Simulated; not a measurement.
## (Zr,Si)O2: Zr7O16Si

A 24-atom cell of (Zr,Si)O2 started in the monoclinic (baddeleyite) structure, site fractions Zr 0.875, Si 0.125, short-range order -0.14 among the nearest mixed sites of the first mixed sublattice (0 is random, a negative value favours unlike neighbours), space group P1 at the end.

All values below come from PBE (plane waves to 420 eV, PAW). Spin–orbit coupling is left out; PBE gaps are too small against experiment. Its k-point mesh 2×4×4, Fermi–Dirac width 0.01 eV.

```
Item                                                                                                                                                                                                                                Result
--------------------------------------------------------  --------------------------------------------------------------------------------------------------------------------------------------------------------------------------------
volume per atom                                                                                                                                                                                                                   11.75 Å³
O–Zr bonds (within 1.22 times the sum of covalent radii)                                                                                                                                      2.188 Å on average, from 1.997 to 2.934 (49)
O–Si bonds (within 1.22 times the sum of covalent radii)                                                                                                                                       1.781 Å on average, from 1.713 to 1.845 (5)
check of the structure type                               not passed: over a tenth of the atoms count other neighbours than the ideal type within 1.2 times their shortest bond (scaled by covalent radii), so no mixing enthalpy is given
PBE gap over the mesh and listed points off it                                                                                                                                                                                     3.86 eV
```

```xyz
24
Lattice="10.1479 -0.1275 -1.7181 -0.0792 5.1511 -0.0802 0.0015 -0.0823 5.3954" Properties=species:S:1:pos:R:3 pbc="T T T"
Zr     1.3386     2.3219     3.6384
Zr     6.4403     2.1472     2.7207
Si     3.8949     2.7358     0.9309
Zr     8.7589     2.6763     0.0289
Zr     3.6164     4.7154     3.4109
Zr     8.6859     4.7738     2.7451
Zr     1.5142     0.2538     0.9129
Zr     6.4002     0.0451     0.0721
O      0.2674     1.0263     4.7155
O      5.3856     0.6866     3.7206
O      4.5919     3.8895    -0.1264
O      9.8225     4.0711    -0.9867
O      4.7064     3.2557     2.4390
O      9.7785     3.4132     1.7180
O      0.2580     1.5669     1.9608
O      5.2004     1.4873     0.9769
O      2.0286     4.1213     4.4717
O      7.2912     3.6424     3.9502
O      2.8303     1.7350    -0.0333
O      7.8019     1.1788    -1.1513
O      2.6640     1.0703     2.5712
O      7.7568     1.0692     1.5220
O      2.5335     3.7056     1.7125
O      7.2765     3.7066     1.2442
```
